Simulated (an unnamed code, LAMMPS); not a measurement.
Ge well of 12 atomic layers along [001] in random Si0.2Ge0.8, interfaces sharp

Cell 17.11 × 17.11 × 51.68 Å, Si79Ge569, 648 atoms. Prepared with Tersoff's 1989 multicomponent potential (SiCGe.tersoff) run with LAMMPS: minimisation of the atomic positions in this fixed cell, which the potential holds under 3.3 GPa of tension. 

That structure was relaxed on in the same fixed cell with the unnamed code with PBE, support functions at accuracy medium on the grid of 370 eV. Basis: localised support functions (accuracy medium) on a full density matrix. k-points: zone centre alone; occupations: Fermi-Dirac, 0.010 eV; spin polarisation not allowed. Scalar-relativistic, no spin-orbit coupling.

Question: What does DFT change in the classical structure?

Answer: The energy falls by 0.4 meV an atom over 3 steps; atoms move by 0.023 Å root mean square, 0.05 Å at most.
```tsv
quantity	classical minimum	after DFT steps
4-fold atoms (%)	100.0	100.0
spread of bond angles (°)	0.7	0.9
```
